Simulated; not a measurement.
Abridged output:

```
Relaxation: its limit of steps is 50 (relax.max_steps)
Pseudopotential: Pt, paw, valence charge 18
Crystal: 1 atoms, lattice volume = 14.723 Å³
Basis set: ecut = 420 eV, 299 PW (Γ), exchange–correlation on 40×40×40 points (8 copies of the dense FFT grid, shifted against one another)
Bands: 13, of which v1, the nominal top of the filled ones, is band 9 counted from 1 (8 counted from 0)
Symmetry: 16 space group operations
k-points: 1639 of 21952
Functional: x = pbe(κ = 0.804, μ = 0.2195149727645171), c = pbe(β = 0.06672455060314922)
SCF iter   1: F=—  HF=-12522.979691 eV  |F-HF|=—  |Δ(HF+E_count)|=         —  Δρ=2.88e-3  dr2=1.72e-4  ethr=1.77e-3  ⟨swp⟩=5.0  Hψ=117913  notcnv=0
SCF iter   2: F=—  HF=-12522.980004 eV  |F-HF|=—  |Δ(HF+E_count)|=   3.13e-4  Δρ=1.62e-3  dr2=5.84e-5  ethr=9.58e-7  ⟨swp⟩=2.5  Hψ=48331  notcnv=0
SCF 1 converged in 6 iterations: F = -12522.980196 eV  dr2 = 2.69e-10
relax step   1: F+E_penalty+E_count = -12522.98019632 eV  Δ(F+E_penalty+E_count) = +0.000e0 eV  max|allowed force component| = 0.000e0 eV/Å  Δτ_max = 0.0000 Å  P = +18.633 GPa  Ω = 14.723 Å³  fix = [a, b, gamma]  reactions: a +21.476, b +21.476 GPa  (6 SCF iters, dr2 threshold 1.00e-7 eV, accepted)
[... steps on the carried basis left out ...]
relax step   7: F+E_penalty+E_count = -12523.00079225 eV  Δ(F+E_penalty+E_count) = -3.958e-7 eV  max|allowed force component| = 0.000e0 eV/Å  Δτ_max = 0.0000 Å  P = +8.289 GPa  Ω = 15.255 Å³  energy of the carried Pulay correction = +3.528e-7 eV  fix = [a, b, gamma]  reactions: a +12.434, b +12.434 GPa  (2 SCF iters, dr2 threshold 7.35e-10 eV, accepted)
Crystal: 1 atoms, lattice volume = 15.255 Å³
SCF iter   1: F=—  HF=-12523.000791 eV  |F-HF|=—  |Δ(HF+E_count)|=         —  Δρ=3.38e-6  dr2=4.07e-10  ethr=1.82e-8  ⟨swp⟩=2.8  Hψ=169632  notcnv=0
SCF iter   2: F=—  HF=-12523.000792 eV  |F-HF|=—  |Δ(HF+E_count)|=   5.64e-7  Δρ=1.58e-6  dr2=9.90e-11  ethr=2.26e-12  ⟨swp⟩=2.1  Hψ=36584  notcnv=0
SCF 8 converged in 4 iterations: F = -12523.000792 eV  dr2 = 3.36e-13
SCF converged after 4 iterations
Free energy (F): -12523.000792 eV
Internal energy: -12522.946833 eV  (E = F + TS)
E sigma→0 (E₀):  -12522.973812 eV
Entropy (-TS):   -0.053959 eV (-53.959 meV/atom)
Fermi energy:    23.018395 eV
--- Forces (eV/Å), atoms counted from 1 ---
  atom   1  Pt     0.00000000    -0.00000000     0.00000000
--- Stress (GPa, compression-positive) ---
       12.434390       0.000000       0.000000
        0.000000      12.434390       0.000000
        0.000000       0.000000      -0.000481
  P = ⅓ Tr σ = 8.2894 GPa (82.894 kbar)
--- Relaxed structure (6 steps of the walk, 6 accepted, 2 SCFs on fresh bases) ---
  cell:  # Å, volume = 15.2555 Å³
    - [2.6957622496, 0.0, 0.0]
    - [0.0, 2.6957622496, 0.0]
    - [1.3478811248, -1.3478811248, 2.0992405806101715]
  atoms:
    - { symbol: Pt, position: [0.0, 0.0, 0.0] }
```

Question: What was computed, and what are the main results?

Answer: Pt, 1 atom in the cell, with PBE/PAW, no spin-orbit coupling. The last SCF converged to F = -12523.000792 eV, or -12523.0008 eV per atom, at a pressure of 8.29 GPa. The total energy compares only with runs of the same code, potentials and settings.

The cells carry an imposed strain or load. Stability against distortions was not tested. The final runs are not spin-polarised. The cell was made from Pt in the fcc (Cu type) structure (space group Fm-3m, No. 225) by this change: biaxial strain −4.02 %, plane normal [001], relaxed out of plane.

Keys are those of the program.
